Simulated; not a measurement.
For Hf (Im-3m, No. 229; start COD 1522789; high-temperature phase), PBEsol (plane waves, PAW) gives:

```
Quantity                   Result
-------------------  ------------
lattice parameter a       3.490 Å
bulk modulus              107 GPa
cohesive energy      6.90 eV/atom
```

Problem. What does r²SCAN (plane waves, PAW) give for the same quantities?

Solution. 
- lattice constant a: 3.539 Å (rises by 1.4 %)
- bulk modulus: 101 GPa (falls by 5.6 %)
- cohesive energy: 6.15 eV/atom (falls by 0.75 eV/atom)

Changes are worked out from the printed values.

Unless a cell is named, each level is at its own relaxed cell (PBEsol 21.26, r²SCAN 22.17 Å³/atom).

Levels without +SOC leave out spin–orbit coupling, which shifts energies and cells of such heavy elements.

Caveats: the bulk modulus is −V dP/dV from two relaxed cells at ±2 % in volume (PBEsol, r²SCAN); the relaxation could not lower the start's symmetry, so the cell can be a saddle point above a distorted one (PBEsol, r²SCAN). The program's density-functional and Hartree–Fock values are scalar-relativistic unless marked +SOC, with PAW data made under PBE.
